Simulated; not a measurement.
How far PBE and PBEsol part for MoSi2, Si interstitial (started 1.68–1.69 Å from the nearest host atom)

The parent structure is an 18-atom supercell of MoSi2 (space group I4/mmm, No. 139; a = 3.217 Å, c = 7.873 Å) at its relaxed geometry.

(Cell as relaxed with PBE.)

Levels (PAW): PBE (420 eV, no SOC); PBEsol (420 eV, without spin-orbit coupling).

Each level relaxes its own structure.

It is then changed as follows: a neutral Si interstitial (started 1.69 Å from the nearest host atom with PBE, 1.68 Å with PBEsol), atoms relaxed at fixed cell, starting from a slightly rattled geometry.

| quantity | PBE | PBEsol |
|---|---|---|
| pressure | 18.6 GPa | 19.6 GPa |
| final site of the added atom | 4 Si at 2.17–2.19 Å and 4 Mo at 2.52–2.55 Å | 4 Si at 2.15–2.17 Å and 4 Mo at 2.50–2.53 Å |
| largest displacement of a host atom from its site in the perfect cell | 0.48 Å | 0.48 Å |

PBE's pressure lies 0.94 GPa below PBEsol's; they agree on the final site of the added atom (4 Si and 4 Mo neighbours), with slightly shorter distances in PBEsol's smaller cell; the two agree on the largest displacement of a host atom from its site in the perfect cell. Neither level is exact; PBEsol is the comparison here, not a measurement.

In so small a cell the defect repeats every few ångströms: this is an ordered compound, not a dilute defect. All final runs are without spin polarisation.
